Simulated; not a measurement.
Step 5 of the relaxation of Sc on the Li site in ferroelectric LiNbO3, charge +2: positions (Å) and forces (eV/Å). Calculation: PBE, PAW (plane waves to 420 eV). 2×2×2 Γ-centred k-points, no spin polarisation. The relaxation began from host sites, with small random moves.

```
120
Lattice="-5.1906 8.9903 0.0000 10.3811 0.0000 0.0000 0.0000 0.0000 -14.0147" Properties=species:S:1:pos:R:3:forces:R:3 pbc="T T T"
Sc     0.0020     0.0029    -3.0580   -0.0236   -0.1166   -0.1878
Li    -0.0014    -0.0063   -10.0642   -0.0037    0.0068   -0.0047
Li     2.6023     1.4758    -5.4414   -0.0693   -0.0158   -0.0197
Li     2.5970     1.4960   -12.4013    0.0160    0.0017    0.0449
Li     0.0101     3.0104    -0.7164    0.0024   -0.0301    0.0132
Li     0.0024     2.9941    -7.7433    0.0151   -0.0226   -0.0623
Nb     0.0036     0.0020    -7.0081   -0.0794   -0.0750   -0.1461
Nb    -0.0030     0.0016   -13.9756    0.0044   -0.0953    0.3112
Nb     2.6985     1.5282    -2.3419    0.0731   -0.0463    0.0938
Nb     2.5852     1.4920    -9.3371   -0.0567   -0.0078   -0.0442
Nb     0.0474     3.0741    -4.7031    0.0218   -0.1056   -0.2138
Nb     0.0063     3.0018   -11.6522   -0.0076   -0.0050    0.1713
O      1.9331     0.0259    -3.8040    0.0459    0.0460    0.0432
O      3.2307     0.0398   -10.7884   -0.0002   -0.0865   -0.0610
O      1.5834     0.1644    -8.4513    0.0426    0.0197   -0.0235
O      3.6176     0.1732    -1.4391   -0.0293    0.0716   -0.0954
O      0.9378     1.2315    -1.5501    0.1521    0.0979   -0.0291
O      4.2515     1.2727    -8.4517    0.0789   -0.0237    0.1147
O     -0.6458     1.5435   -13.1443   -0.0009   -0.0437   -0.0647
O      0.6406     1.5252    -6.1091    0.0347    0.2387    0.1790
O      1.0144     1.6665   -10.7819   -0.0505    0.0331   -0.0648
O      4.1818     1.6723    -3.7875   -0.1014   -0.0470    0.0894
O      1.6535     2.7876    -3.7827   -0.0576    0.0317    0.0252
O      3.5398     2.7844   -10.7733   -0.0541   -0.0282    0.0126
O      1.9537     3.0222    -8.4462   -0.0009    0.1046    0.1047
O      3.2532     3.0440    -1.4253   -0.0205   -0.1565   -0.1113
O     -1.5940     3.1762    -6.1161    0.0865   -0.0178    0.1254
O      1.5763     3.1587   -13.1240    0.0266    0.0066   -0.0720
O     -0.9378     4.2877   -13.1048    0.0077    0.0008   -0.0506
O      0.9352     4.2763    -6.1229   -0.0888   -0.0432    0.1454
Li     5.1825    -0.0288    -3.0480    0.0424   -0.0411   -0.0076
Li     5.1877     0.0049   -10.0692    0.0089    0.0112   -0.0052
Li     7.8104     1.5223    -5.4412    0.0291   -0.0961   -0.0130
Li     7.7884     1.4981   -12.4045   -0.0207    0.0238    0.0589
Li     5.1896     2.9927    -0.6384    0.0047    0.0222    0.0707
Li     5.1877     3.0011    -7.8479    0.0024   -0.0117    0.0165
Nb     5.1768     0.0182    -7.0171   -0.0086   -0.0186   -0.3094
Nb     5.1912    -0.0125   -13.9734   -0.0135   -0.0388    0.2681
Nb     7.7109     1.5748    -2.3403    0.0088   -0.0191    0.0208
Nb     7.7953     1.4951    -9.3356    0.0079   -0.0919   -0.0852
Nb     5.1900     2.9980    -4.7179   -0.0402    0.0490   -0.2268
Nb     5.1897     2.9954   -11.6510    0.0450    0.0233    0.1726
O      7.1380     0.0350    -3.7842   -0.0169    0.0659    0.0984
O      8.4263     0.0412   -10.7819    0.0022   -0.0189   -0.0427
O      6.7834     0.1808    -8.4448   -0.0690   -0.0352    0.0919
O      8.8457     0.1918    -1.5519   -0.1753    0.1477   -0.0286
O      6.1225     1.2971    -1.4238    0.0999    0.0554   -0.0854
O      9.4427     1.2908    -8.4510   -0.0013    0.0208    0.0112
O      4.5559     1.5351   -13.1090    0.0010   -0.1287   -0.1480
O      5.8336     1.5413    -6.1112    0.0086    0.0841    0.1158
O      6.1991     1.6734   -10.7727    0.0227   -0.0251   -0.0071
O      9.3913     1.6547    -3.8093   -0.0237    0.1172    0.0280
O      6.8387     2.7845    -3.7866    0.1372   -0.0562    0.1005
O      8.7301     2.7755   -10.7882    0.0781    0.0465   -0.0568
O      7.1465     3.0467    -8.4541   -0.0064    0.0985    0.1298
O      8.4260     3.0481    -1.4405   -0.0232   -0.0845   -0.1139
O      3.6040     3.1680    -6.1106    0.0695   -0.0275    0.0972
O      6.7771     3.1782   -13.1088    0.0648    0.0182   -0.1199
O      4.2410     4.2784   -13.1081   -0.0997    0.0466   -0.1349
O      6.1282     4.2832    -6.1112   -0.0439   -0.0423    0.0884
Li    -2.5707     4.5079    -3.0551    0.0035    0.0475    0.0121
Li    -2.6022     4.4898   -10.0775   -0.0101   -0.0045   -0.0021
Li    -0.0009     5.9898    -5.4060    0.0034    0.0257   -0.0544
Li    -0.0014     5.9886   -12.3697    0.0034    0.0072    0.0104
Li    -2.5858     7.4750    -0.7021   -0.0501    0.0193   -0.0116
Li    -2.6048     7.4909    -7.7531   -0.0086   -0.0024   -0.0380
Nb    -2.6022     4.4722    -7.0190   -0.0672    0.0228   -0.3415
Nb    -2.5831     4.5007   -13.9741   -0.0676    0.0120    0.2446
Nb    -0.0037     5.9947    -2.2953    0.0354    0.0407    0.0587
Nb    -0.0005     5.9923    -9.3179    0.0201    0.0343   -0.0922
Nb    -2.5544     7.4152    -4.7040   -0.0879   -0.0353   -0.1915
Nb    -2.5899     7.4818   -11.6536   -0.0734    0.0171    0.1484
O     -0.6460     4.5471    -3.7766    0.0172   -0.0615   -0.0375
O      0.6470     4.5340   -10.7737   -0.0350   -0.0405   -0.0327
O     -1.0140     4.6697    -8.4416   -0.0485   -0.0360    0.0953
O      1.0178     4.6682    -1.4375   -0.0457   -0.0010   -0.0585
O     -1.6622     5.7777    -1.4361    0.0659    0.0169   -0.0780
O      1.6532     5.7759    -8.4412    0.0290   -0.0230    0.0811
O     -3.2456     6.0445   -13.1288    0.0204   -0.0263   -0.0441
O     -1.9557     6.0381    -6.1221    0.0140    0.0557    0.1163
O     -1.5869     6.1605   -10.7742   -0.0069    0.0348   -0.0247
O      1.5836     6.1602    -3.7751   -0.0727   -0.0494    0.0211
O     -0.9310     7.2769    -3.7783   -0.0112   -0.0115   -0.0034
O      0.9377     7.2827   -10.7728    0.0218   -0.0161   -0.0268
O     -0.6378     7.5308    -8.4402   -0.0046    0.0288    0.0695
O      0.6420     7.5406    -1.4400   -0.0271   -0.0282   -0.0316
O     -4.1855     7.6730    -6.1096    0.1227   -0.1029    0.1285
O     -1.0149     7.6570   -13.1068    0.0818    0.0625   -0.1002
O     -3.5366     8.7779   -13.1466   -0.0196    0.0195   -0.0449
O     -1.6413     8.7758    -6.1138   -0.0140   -0.0012    0.0787
Li     2.5628     4.5121    -3.0487   -0.0161    0.0143    0.0084
Li     2.6048     4.4929   -10.0665    0.0025   -0.0018   -0.0192
Li     5.1688     5.9980    -5.4507    0.0272    0.0824    0.0097
Li     5.1896     5.9859   -12.4056   -0.0086   -0.0008    0.0490
Li     2.5784     7.4870    -0.7201    0.0363    0.0225    0.0069
Li     2.5998     7.5026    -7.7447    0.0074    0.0157   -0.0518
Nb     2.6177     4.5033    -7.0195    0.0823    0.0019   -0.3104
Nb     2.5830     4.5016   -13.9714    0.0336    0.0643    0.2328
Nb     5.1615     5.8885    -2.3402   -0.0456    0.0149    0.0439
Nb     5.1899     6.0059    -9.3393    0.0218    0.0473   -0.0904
Nb     2.5070     7.4959    -4.7036    0.1079    0.0725   -0.1830
Nb     2.5832     7.4930   -11.6544    0.0555   -0.0169    0.1859
O      4.5495     4.5357    -3.7867   -0.0154    0.0097    0.0178
O      5.8341     4.5320   -10.7775   -0.0115    0.0348    0.0059
O      4.1693     4.6683    -8.4555   -0.1025   -0.0650    0.1470
O      6.1938     4.6481    -1.4263   -0.0565    0.0273   -0.0713
O      3.5294     5.7746    -1.4377    0.0235   -0.0308   -0.0629
O      6.8314     5.7875    -8.4479    0.0949   -0.0600    0.1118
O      1.9408     6.0365   -13.1056    0.0212   -0.0681   -0.0856
O      3.2344     6.0238    -6.1126   -0.0154   -0.0277    0.0356
O      3.6080     6.1711   -10.7910   -0.0552    0.0298   -0.0410
O      6.7798     6.1651    -3.7829    0.0449    0.0130    0.0209
O      4.2473     7.3044    -3.8024    0.0037   -0.0162    0.0257
O      6.1281     7.2763   -10.7866    0.0557    0.0241   -0.0448
O      4.5401     7.5337    -8.4562    0.0023   -0.0095    0.0161
O      5.7888     7.5521    -1.5475    0.0160   -0.0325   -0.0118
O      1.0193     7.6607    -6.1205    0.0121   -0.0127    0.0757
O      4.1774     7.6606   -13.1444    0.0422    0.0577   -0.0749
O      1.6679     8.7741   -13.1250   -0.0969    0.0499   -0.1048
O      3.5491     8.7769    -6.1102   -0.1091   -0.0325    0.1006
```

The cell's energy here lies 0.038 eV above the relaxed end, reached after 9 steps.
